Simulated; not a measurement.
# A slab of composition Ce (7 atoms a cell, 16.3 Å from the lowest to the highest atom), a constructed model, named by its composition alone, at the in-plane lattice given

The numbers are results of PBE (plane waves to 420 eV, PAW), not measurements.

Set-up: 7 atoms; mesh 9x9x1; 0.1 eV smearing; dipole correction on; all atoms relaxed from evenly spaced layers; held to the start's symmetry, so lower structures may exist; no spin, no spin-orbit, no U. Cerium can carry local 4f moments, which were not tried, so this is a non-magnetic state and may not be the ground state.

End structure:

```xyz
7
Lattice="3.6810 0.0000 0.0000 1.8405 3.1878 0.0000 0.0000 0.0000 35.0000" Properties=species:S:1:pos:R:3 pbc="T T T"
Ce     0.0000     0.0000     8.7211
Ce     3.6810     2.1252    11.3878
Ce     0.0000     0.0000    14.1534
Ce     3.6810     2.1252    16.8934
Ce     0.0000     0.0000    19.6336
Ce     3.6810     2.1252    22.3993
Ce     0.0000     0.0000    25.0660
```

```
Item                                                 Value
-----------------------------  ---------------------------
work function of the top face                      3.22 eV
energy released by relaxation                      0.28 eV
cost                           very roughly 7 core-minutes
```
